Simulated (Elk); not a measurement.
## Input and output of a self-consistent single point for Hf (P-3m1, 2 atoms in the cell) (Elk)

Computed with PBE, all-electron FP-LAPW, Elk's shipped species files, default APW+lo basis (Elk).

This input was run:

```
tasks
  0

xctype
  20

rmtscf
  0.99

swidth
  0.00367493

maxscl
  100

avec
    3.0291836565   -5.2466999985    0.0000000000
    3.0291836565    5.2466999985    0.0000000000
    0.0000000000    0.0000000000    9.5908325140

sppath
  'species/'

atoms
  1
  'Hf.in'
  2
  0.3333333333  0.6666666667  0.2598520000    0.0 0.0 0.0
  0.6666666667  0.3333333333  0.7500000000    0.0 0.0 0.0

ngridk
  7 7 4
```

The program printed (abridged):

```
│ Elk code version 10.2.4 │

All units are atomic (Hartree, Bohr, etc.)

│ Ground-state run starting from atomic densities │

Lattice vectors :
   3.029183656      -5.246699998       0.000000000
   3.029183656       5.246699998       0.000000000
   0.000000000       0.000000000       9.590832514

Unit cell volume      :    304.8583817
Brillouin zone volume :   0.8136571875

Muffin-tin inner radius fraction :   0.1000000000E-01

Nuclei treated as point charges

Species :    1 (Hf)
 parameters loaded from : Hf.in
 name : hafnium
 nuclear charge    :   -72.00000000
 electronic charge :    72.00000000
 atomic mass :    325367.3656
 muffin-tin radius :    2.772000000
 number of radial points in muffin-tin :    697
 atomic positions (lattice), magnetic fields (Cartesian) :
   1 :   0.33333333  0.16666667  0.25492600    0.00000000  0.00000000  0.00000000
   2 :  -0.33333333 -0.16666667 -0.25492600    0.00000000  0.00000000  0.00000000

Total number of atoms per unit cell :    2

Spin treatment :
 spin-unpolarised

Number of Bravais lattice symmetries :   24
Number of crystal symmetries         :   12
Crystal has inversion symmetry
Real symmetric eigensolver will be used

k-point grid :      7     7     4
k-point offset :    0.000000000       0.000000000       0.000000000
k-point set is reduced with full crystal symmetry group
Total number of k-points :       28

Muffin-tin radius times maximum |G+k| :    7.000000000
 using average radius
Maximum |G+k| for APW functions       :    2.525252525
Maximum (1/2)|G+k|²                   :    3.188450158
Maximum |G| for potential and density :    12.00000000
 potential will be trimmed for |G| > 2 gkmax
Constant for pseudocharge density :    8
Radial integration step length :    4

G-vector grid sizes :     24    24    40
Number of G-vectors :     8971

Maximum angular momentum used for
 APW functions                      :    8
 outer part of muffin-tin           :    6
 inner part of muffin-tin           :    1

Total nuclear charge    :   -144.0000000
Total core charge       :    92.00000000
Total valence charge    :    52.00000000
Total excess charge     :    0.000000000
Total electronic charge :    144.0000000

Effective Wigner radius, rₛ :   0.7965548376

Number of empty states         :    8
Total number of valence states :   34
Total number of core states    :   92

Total number of local-orbitals :   54

Exchange-correlation functional :     20     0     0
 Perdew-Burke-Ernzerhof, Phys. Rev. Lett. 77, 3865 (1996)
 gradient requirement :    1
 generalised gradient approximation (GGA)

Smearing type :    3
 Fermi-Dirac
Smearing width :   0.3674930000E-02
Effective electronic temperature (K) :    1160.451112

Mixing type :    3
 Broyden mixing, J. Phys. A: Math. Gen. 17, L317 (1984)

Kohn-Sham potential initialised from atomic data

│ Self-consistent loop started │
│ Loop number : 1 │
 total energy                :     -30189.6568003
│ Loop number : 2 │
 total energy                :     -30190.1305697
RMS change in Kohn-Sham potential (target) :   0.1740372218     (  0.1000000000E-05)
Absolute change in total energy (target)   :   0.4737693053     (  0.1000000000E-03)
│ Loop number : 3 │
 total energy                :     -30190.7535836
RMS change in Kohn-Sham potential (target) :   0.1651105959     (  0.1000000000E-05)
Absolute change in total energy (target)   :   0.7414562406     (  0.1000000000E-03)
│ Loop number : 4 │
 total energy                :     -30192.1020179
RMS change in Kohn-Sham potential (target) :   0.1238697069     (  0.1000000000E-05)
Absolute change in total energy (target)   :    1.533798439     (  0.1000000000E-03)
│ Loop number : 5 │
 total energy                :     -30194.2443556
RMS change in Kohn-Sham potential (target) :   0.5242263363E-01 (  0.1000000000E-05)
Absolute change in total energy (target)   :    2.525787259     (  0.1000000000E-03)
│ Loop number : 6 │
 total energy                :     -30195.3876862
RMS change in Kohn-Sham potential (target) :   0.1530407790E-01 (  0.1000000000E-05)
Absolute change in total energy (target)   :    1.774777408     (  0.1000000000E-03)
│ Loop number : 7 │
 total energy                :     -30195.8992116
RMS change in Kohn-Sham potential (target) :   0.3207131506E-03 (  0.1000000000E-05)
Absolute change in total energy (target)   :   0.9552197303     (  0.1000000000E-03)
│ Loop number : 8 │
 total energy                :     -30195.9001556
RMS change in Kohn-Sham potential (target) :   0.1183721935E-03 (  0.1000000000E-05)
Absolute change in total energy (target)   :   0.2397489873     (  0.1000000000E-03)
│ Loop number : 9 │
 total energy                :     -30195.8974938
RMS change in Kohn-Sham potential (target) :   0.6853626328E-04 (  0.1000000000E-05)
Absolute change in total energy (target)   :   0.5727541629E-01 (  0.1000000000E-03)
│ Loop number : 10 │
 total energy                :     -30195.8923707
RMS change in Kohn-Sham potential (target) :   0.3127726028E-04 (  0.1000000000E-05)
Absolute change in total energy (target)   :   0.9195719555E-02 (  0.1000000000E-03)
│ Loop number : 11 │
 total energy                :     -30195.8859688
RMS change in Kohn-Sham potential (target) :   0.2428815592E-04 (  0.1000000000E-05)
Absolute change in total energy (target)   :   0.4102932307E-02 (  0.1000000000E-03)
│ Loop number : 12 │
 total energy                :     -30195.8861465
RMS change in Kohn-Sham potential (target) :   0.1752805090E-04 (  0.1000000000E-05)
Absolute change in total energy (target)   :   0.8480247634E-03 (  0.1000000000E-03)
│ Loop number : 13 │
 total energy                :     -30195.8874780
RMS change in Kohn-Sham potential (target) :   0.1950298856E-05 (  0.1000000000E-05)
Absolute change in total energy (target)   :   0.1119487439E-02 (  0.1000000000E-03)
│ Loop number : 14 │
 total energy                :     -30195.8876116
RMS change in Kohn-Sham potential (target) :   0.8275942629E-06 (  0.1000000000E-05)
Absolute change in total energy (target)   :   0.4135166564E-03 (  0.1000000000E-03)
│ Loop number : 15 │
 total energy                :     -30195.8877201
RMS change in Kohn-Sham potential (target) :   0.6085247607E-07 (  0.1000000000E-05)
Absolute change in total energy (target)   :   0.2118633893E-03 (  0.1000000000E-03)
│ Loop number : 16 │
 total energy                :     -30195.8877281
RMS change in Kohn-Sham potential (target) :   0.3150968581E-07 (  0.1000000000E-05)
Absolute change in total energy (target)   :   0.6098849553E-04 (  0.1000000000E-03)
Convergence targets achieved

│ Loop number : 17 │

Energies :
 Fermi                       :     0.321157458005
 sum of eigenvalues          :     -18467.8053444
 electron kinetic            :      33777.5012824
 core electron kinetic       :      32699.0652689
 Coulomb                     :     -63353.3472709
 Coulomb potential           :     -51434.4576921
 nuclear-nuclear             :     -2204.50303369
 electron-nuclear            :     -70863.2307823
 Hartree                     :      9714.38654510
 Madelung                    :     -37636.1184249
 xc potential                :     -810.848934683
 exchange                    :     -611.429182838
 correlation                 :     -8.61045558517
 electron entropic           :    -0.209824018287E-02
 total energy                :     -30195.8877252

Density of states at Fermi energy :    44.00159081
 (states/Hartree/unit cell)

Estimated indirect band gap :   0.1490668935E-02
 from k-point     20 to k-point      9
Estimated direct band gap   :   0.8065180490E-02
 at k-point     20

Charges :
 core                        :    92.00000000
 valence                     :    52.00000000
 interstitial                :    3.325614881
 muffin-tins (core leakage)
  species :    1 (Hf)
   atom    1                 :    70.33719256     (  0.4099538202E-06)
   atom    2                 :    70.33719256     (  0.4099538202E-06)
 total in muffin-tins        :    140.6743851
 total calculated charge     :    143.9921922
 total charge                :    144.0000000
 error                       :   0.7807751857E-02

│ Self-consistent loop stopped │
```

The run converged in 17 iterations. The count includes the last loop, which Elk runs after its targets are met.

The starting cell has typed, rounded lattice constants, without a prior relaxation at this level. Its lattice was rescaled by up to half a per cent. One atom was moved a little off its site on purpose. Spin-orbit coupling is off. Values depend on the basis (sphere radii, cutoffs, local orbitals), which need not be converged. The log's line on a gap gives a spacing of levels on this mesh, which the program prints for metals too.
